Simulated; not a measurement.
Terminations of the (112) surface of germanium, measured from the surface '1 pair of surface atoms bonded, H on every dangling bond'. Atoms come from or go to: Cl: ½ Cl2(g), F: ½ F2(g), H: ½ H2(g). ΔE is the energy of forming the row's surface from that one (negative: more stable at these reservoirs); the vacuum level's shift is aligned on the shared bottom. No zero-point or thermal terms. These are constructed structures in small cells; real faces may alloy, dewet or reconstruct in larger ones, and not all known structures of the face are among them. Slabs of about 14 Å with all that they carry, Fermi-Dirac smearing of 0.025 eV. Bottom of the slabs: built like the top, H on every dangling bond, free. Relaxed from the named starts with such symmetry as they have, on meshes of like density; energies extrapolated to zero smearing; no spin-orbit coupling, no U. Spin-polarised runs, if any, are marked in brackets, and their order is one that fits the cell; the others ran without spin. Where a second, spin-polarised start was run, the lower counts. A dash marks a value that is undefined for that row (no clear gap, or no work function of a gapped slab) or was not read reliably on its mesh.

The numbers are results of PBE (plane waves to 420 eV, PAW), not measurements.

| surface | atoms added per 1x1 | ΔE per 1x1 (eV) | slab gap (eV) | shift of the vacuum level (eV) |
|---|---|---|---|---|
| 1 pair of surface atoms bonded, Cl on both atoms of one pair (paired Ge at depth 0.0 Å), H elsewhere | +1 Cl, -1 H | -1.47 | 0.77 | 0.74 |
| unpaired: 0 pairs of surface atoms bonded, no caps (1 Ge–Ge bonds formed; like top atoms buckled by 0.7 Å) | -3 H | 1.44 | – | 0.12 |
| unpaired: 0 pairs of surface atoms bonded, F on every dangling bond (2 F–Ge bonds formed) | +4 F, -3 H | -12.03 | – | 2.59 |
| 1 pair of surface atoms bonded, H on 5 of 6 dangling bonds, none on a one-bond Ge at depth 0.0 Å [spin, 1.0 μB a cell] | -0.5 H | 0.35 | – | 0.04 |
| 1 pair of surface atoms bonded, Cl on a one-bond Ge at depth 1.2 Å, H on the other 5 dangling bonds | +0.5 Cl, -0.5 H | -0.77 | 0.76 | 0.33 |
| 1 pair of surface atoms bonded, Cl on a paired Ge at depth 0.0 Å, H on the other 5 dangling bonds | +0.5 Cl, -0.5 H | -0.75 | 0.77 | 0.43 |
| 1 pair of surface atoms bonded, H on 5 of 6 dangling bonds, none on a paired Ge at depth 0.0 Å [spin, 1.0 μB a cell] | -0.5 H | 0.36 | – | 0.05 |
| 1 pair of surface atoms bonded, no caps [spin start, no net moment] | -3 H | (withheld) | – | 0.05 |
| 1 pair of surface atoms bonded, Cl on a one-bond Ge at depth 0.0 Å, H on the other 5 dangling bonds | +0.5 Cl, -0.5 H | -0.76 | 0.77 | 0.55 |
| 1 pair of surface atoms bonded, H on every dangling bond | none | 0.00 | 0.77 | 0.00 |
| 1 pair of surface atoms bonded, H on all but both atoms of one pair (paired Ge at depth 0.0 Å) [spin start, no net moment] | -1 H | (withheld) | – | 0.02 |
| 1 pair of surface atoms bonded, Cl on every dangling bond | +3 Cl, -3 H | -4.13 | 0.72 | 1.64 |

### Question
Fill in the missing entries.

### Answer

- 1 pair of surface atoms bonded, no caps [spin start, no net moment], ΔE per 1x1 (eV): 1.36
- 1 pair of surface atoms bonded, H on all but both atoms of one pair (paired Ge at depth 0.0 Å) [spin start, no net moment], ΔE per 1x1 (eV): 0.55
